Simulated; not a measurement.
Surface energy of the (311) surface of diamond in its 1x1 cell, relaxed from an ideal cut (the real face may reconstruct), outermost plane spacing 0.81 Å in the ideal cut, from a spin-polarised start, worked from total energies, which count from the potentials' own zero.

All values below come from PBE (plane waves to 420 eV, PAW).

Set-up: 22 atoms, 11.6 Å thick at the start; mesh 10x6x1; 0.025 eV smearing; dipole correction on; all atoms relaxed; held to the part of the start's symmetry that mesh and held atoms allow; spin-polarised from one start with parallel moments (other orders not tried), ending with about 2.0 μB a cell; orders that need a larger cell were not tried, no spin-orbit, no U.

```csv
quantity,value
"slab, C22",-5509.1357 eV
"bulk cell, C2, on the slab's in-plane mesh",-501.6157 eV
area of one face,10.577 Å²
```

Q: What surface energy follows, as the mean over the slab's two faces?

A: the slab holds N = 11 bulk cells, so E(slab) − N·E(bulk) = 8.637 eV. Divided by 2A = 21.15 Å² this is 408.3 meV/Å², and with 1 eV/Å² = 16.02 J/m², γ = 6.54 J/m².
